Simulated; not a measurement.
**Li2O: S on a O site, symmetric start**

The parent structure is an 18-atom supercell of Li$_{2}$O in the anti-fluorite structure (space group Fm-3m, No. 225; a = 4.6261 Å) at its relaxed geometry.

The change: a neutral S on a O site, symmetric start, atoms relaxed at fixed cell.

The values are results of PBE, PAW, 420 eV (no spin-orbit coupling), not measurements. k-mesh 5×5×5 (Γ-centred); smearing 0.01 eV (Fermi–Dirac).

```csv
quantity,base,changed,shift
pressure,0.0 GPa,11.0 GPa,+11.0 GPa
gap of the supercell,4.98 eV,4.18 eV,-0.80 eV
total moment of the cell,–,0.0 μB,–
energy gained by relaxation,–,1.67 eV,–
largest displacement of a host atom from its site in the perfect cell,–,0.19 Å,–
```

Final structure:

```xyz
18
Lattice="2.3131 4.6261 2.3131 2.3131 -4.6261 2.3131 4.6261 2.3131 -2.3131" Properties=species:S:1:pos:R:3 pbc="T T T"
S      4.6261     0.0000     0.0000
O      0.0353     0.0000    -0.0353
O      2.2778     2.3131     0.0353
O      4.6261     4.6261     0.0000
O      6.9374     2.3131     0.0018
O      4.6279     2.3131     2.3113
Li     5.8952     1.2525     1.2690
Li     1.1609     1.1794     1.1338
Li     3.4468     3.4925     1.1609
Li     3.3561     1.2417    -1.2701
Li     8.2098     3.3558     1.0569
Li     3.3699    -1.2703     1.2706
Li     5.8962    -1.2417     1.2701
Li     5.8824     1.2703    -1.2706
Li     3.3556     1.2703     1.2562
Li     5.6702     3.3737     1.0441
Li     8.1185     1.1337     1.1522
Li     5.7783     1.1337     3.4924
```

In so small a cell the defect repeats every few ångströms: this is an ordered compound, not a dilute defect. The defect started on the symmetric site and kept its symmetry, so it may sit on a saddle. The defect cell was run spin-polarised with a starting moment on S, which died away: S has the same valence as O, so the cell stays a closed-shell, non-magnetic insulator.
